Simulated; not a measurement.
Here is the system:

```
BaTiO3
1.0
    3.96589     0.00000     0.00000
    0.00000     3.96589     0.00000
    0.00000     0.00000     3.98523
Ba Ti O
1 1 3
Cartesian
  1.98295   1.98295   1.99261
  0.00000   0.00000   0.00000
  1.98295   0.00000   0.00000
  0.00000   1.98295   0.00000
  0.00000   0.00000   1.99261
```

Computed with PBEsol with spin-orbit coupling, rigid bands (plane waves, PAW). Condition of this run: uniaxial stress zz = -1 GPa (compression positive) (the target of the relaxation). Geometry: cell and atoms relaxed with PBEsol, then loaded as said.

Task: What conductivity effective mass do dilute holes have at 300 K?

Result: 1.72 (x), 1.72 (y), 2.2 (z) mₑ.

Task: Predict the electron conductivity mass (n e² τ/σ) at 300 K, by direction if it differs.

Result: 0.72 (x), 0.72 (y), 0.63 (z) mₑ.

Task: And the band gap?

Result: 1.79 eV at this level; semilocal functionals usually fall short of the measured gap.

Rigid bands, one relaxation time for all states, no polarons.

BaTiO3 under load (space group P4/mmm) is not the form stable at room temperature and pressure; it is a metastable, high-pressure, high- or low-temperature or hypothetical form.
